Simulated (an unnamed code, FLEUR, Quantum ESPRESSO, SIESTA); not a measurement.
# Code comparison for Lu₂C (R-3m, 3 atoms in the cell)

Self-consistent single point, at a second geometry (lattice scaled by 0.98). First geometry:

```yaml
crystal:
  lattice:
    - [1.74726, 1.00878, 5.83768]
    - [-1.74726, 1.00878, 5.83768]
    - [0.00000, -2.01756, 5.83768]
  atoms:
    - { symbol: Lu, position: [0.24083, 0.24083, 0.24083] }
    - { symbol: Lu, position: [0.75917, 0.75917, 0.75917] }
    - { symbol: C, position: [0.50000, 0.50000, 0.50000] }
```

Shared settings, as the unnamed code writes them: kpoints.mp_grid.grid = 9 9 9; scf.occupations.method = gaussian; scf.occupations.width = 0.1 eV. Potentials and cutoffs stand in the table.

```tsv
code	model	ΔF from the first geometry (meV/atom)	pressure (GPa)	largest force (eV/Å)	cutoff
SIESTA	GGA PBEsol, numerical atomic orbitals DZP, PseudoDojo PBEsol standard norm-conserving potentials (rewritten from UPF to PSML)	-16.7	0.69	0.416	grid 400 Ry
FLEUR	PBEsol, all-electron FLAPW (FLEUR), scalar-relativistic valence	–	–	0.515	Kmax 4 1/bohr
unnamed code	PBEsol, PAW files made with PBE	2.7	3.34	0.503	default
Quantum ESPRESSO	PBEsol, PSlibrary ultrasoft (PBE) pseudopotentials	-1.0	2.87	0.305	50 Ry
```

A dash marks a value that a program does not give, or that is left out as unsure.

On the unnamed code's run: spin-orbit coupling is off.

The spread over the programs that give each value: ΔF from the first geometry within 19.4 meV/atom; pressure within 2.65 GPa; largest force within 0.210 eV/Å.

SIESTA uses small atom-centred bases, whose incompleteness enters pressures, forces and empty levels differently from a plane-wave cutoff. FLEUR treats all electrons, but the usual bases taken here (sphere radii, linearisation, local orbitals, empty states) were not tested for convergence, so the values are no reference for the others. The unnamed code's pressure is given at a fixed set of plane waves, as the other plane-wave codes print theirs; with its correction for the finite basis it is 3.46 GPa. In the pressure, SIESTA (by 2.42) lies more than 1 GPa from the median of the plane-wave programs.

The starting cell comes from a database of computed structures (which also holds hypothetical and non-ambient phases and stackings), without a prior relaxation at this level. For this run, on top of that: lattice scaled by 0.98.

Left out of this page: Elk (not drawn, or without a comparable value).

Keys are those of the unnamed code.
